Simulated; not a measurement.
Consider the following.

```
CELL_PARAMETERS angstrom
      4.03414     0.00000     0.00000
      0.00000     4.03414     0.00000
      0.00000     0.00000     4.03414
ATOMIC_POSITIONS crystal
  K  0.00000 0.00000 0.00000
  Nb 0.50000 0.50000 0.50000
  O  0.00000 0.50000 0.50000
  O  0.50000 0.50000 0.00000
  O  0.50000 0.00000 0.50000
```

No spin polarisation.

Level of theory: DFT with PBE, PAW potentials and a 420 eV plane-wave cutoff, without spin-orbit coupling. Settings: 8×8×8 k-points, 0.05 eV Fermi–Dirac smearing.

Question: Estimate the band gap.

Answer: 1.52 eV.

Question: What smallest direct gap does the calculation give?

Answer: 2.17 eV.

Question: What is the computed gap character?

Answer: Indirect, R → Γ.

Question: Predict the width of the top valence band.

Answer: 1.06 eV.

Load acts through the strain it causes; cell and atoms are relaxed under it. Stability against distortions was not tested. The cell was made from KNbO₃ in the cubic perovskite structure (space group Pm-3m, No. 221) by this change: pressure −1 GPa. Many cubic perovskites are stable only at high temperature; tilts and polar distortions were not tested. This is not the structure that KNbO3 has at room temperature and ambient pressure.
